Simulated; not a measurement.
## Pressure series in SnTe

Consider SnTe in the rock salt structure (space group Fm-3m, No. 225).

```
CELL_PARAMETERS angstrom
      0.00000     3.18483     3.18483
      3.18483     0.00000     3.18483
      3.18483     3.18483     0.00000
ATOMIC_POSITIONS crystal
  Sn 0.00000 0.00000 0.00000
  Te 0.50000 0.50000 0.50000
```

Cell and atoms are relaxed at each pressure.

Computed with DFT with r2SCAN, PAW potentials and a 500 eV plane-wave cutoff, scalar-relativistic without spin-orbit coupling.

Notes on the quantities. enthalpy: H = E + PV relative to the base's energy.

```csv
case,band gap,enthalpy,volume per atom
base,0.13 eV,–,32.30 Å³
pressure −2 GPa,0.28 eV,-0.41 eV/atom,33.99 Å³
pressure −1 GPa,0.20 eV,-0.20 eV/atom,33.09 Å³
pressure 0.9 GPa,0.07 eV,+0.18 eV/atom,31.68 Å³
pressure 2.1 GPa,zero,+0.41 eV/atom,30.93 Å³
pressure 9 GPa,zero,+1.67 eV/atom,27.86 Å³
pressure 15 GPa,zero,+2.68 eV/atom,26.08 Å³
pressure 22.5 GPa,zero,+3.86 eV/atom,24.40 Å³
pressure 30 GPa,zero,+4.98 eV/atom,23.16 Å³
```

With Te present, leaving out spin-orbit coupling can change the band edges. Load acts through the strain it causes; cell and atoms are relaxed under it. No phonon test of stability was made. Competing high-pressure phases were not computed. The final runs are not spin-polarised. The zero or small gap of SnTe can change with the level of theory.
